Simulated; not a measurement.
Cost and result by functional for the adsorption energy of SiH3 on the 1x1 (100) surface of rock-salt TiC (cut with top plane C + Ti), one in a 2x2 cell, started at the site 'hollow C-C-Ti-Ti', in the program (plane waves, PAW). Single points on the PBE structure, on one kind of machine; costs are rough ratios of the slab run's core time (references not counted) to the cheapest single point. r2SCAN's cost holds its higher cutoff (500 against 420 eV). Differences are taken against r2SCAN for comparison alone: no measured value is at hand, so the table doesn't rank accuracy.

Host crystal: rock-salt TiC, a metal or without a clear band gap (PBE).

Set-up: 36 atoms, 6.6 Å thick at the start under the adsorbate (thin: gaps and levels are the slab's own); mesh 5x5x1; 0.1 eV smearing; dipole correction on; 16 atoms held, the rest relaxed; held to the start's symmetry, so lower structures may exist; no spin, no spin-orbit, no U, no dispersion correction. At the end it is bonded to C + 2 Ti. In PBE it is, or lies within 0.03 eV of, the lowest of the starts that converged. These notes are the PBE run's. Adsorption energies are against SiH4(g) − ½ H2(g). A negative adsorption energy means that the adsorbate is more stable on the surface than in its reference.

```json
[
 {"functional": "RPBE", "relative cost": "1", "adsorption energy (eV)": "-0.76", "less r2SCAN (eV)": "0.55"},
 {"functional": "r2SCAN", "relative cost": "2", "adsorption energy (eV)": "-1.32", "less r2SCAN (eV)": "0.00"},
 {"functional": "PBE (the relaxed run's value)", "relative cost": "–", "adsorption energy (eV)": "-1.12", "less r2SCAN (eV)": "0.19"}
]
```

The values span 0.55 eV, while the single points' costs differ by a factor of roughly 2. Differences are of unrounded values.

The program is a quantum-chemistry and plane-wave code.
